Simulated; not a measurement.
For LaF₃ (P6₃/mmc, No. 194, 8 atoms in the cell; start mp-8354; a measured phase of this formula has another space group), PBE-D4 (PAW) gives:

```
Property               Value
-------------------  -------
lattice parameter a  4.176 Å
lattice parameter c  7.348 Å
```

Question: What does r²SCAN (plane waves, PAW) give for the same quantities?

Answer: 
- lattice constant a: 4.159 Å (decreases by 0.4 %)
- lattice parameter c: 7.341 Å (drops by 0.1 %)

Changes are worked out from the printed values.

Unless a cell is named, each level is at its own relaxed cell (PBE-D4 13.87, r²SCAN 13.75 Å³/atom).

Caveats: the relaxation could not lower the start's symmetry, so the cell can be a saddle point above a distorted one (PBE-D4, r²SCAN). The program's density-functional and Hartree–Fock values are scalar-relativistic unless marked +SOC, with PAW data made under PBE.

A start named mp-… is a Materials Project structure, which need not be a measured phase.
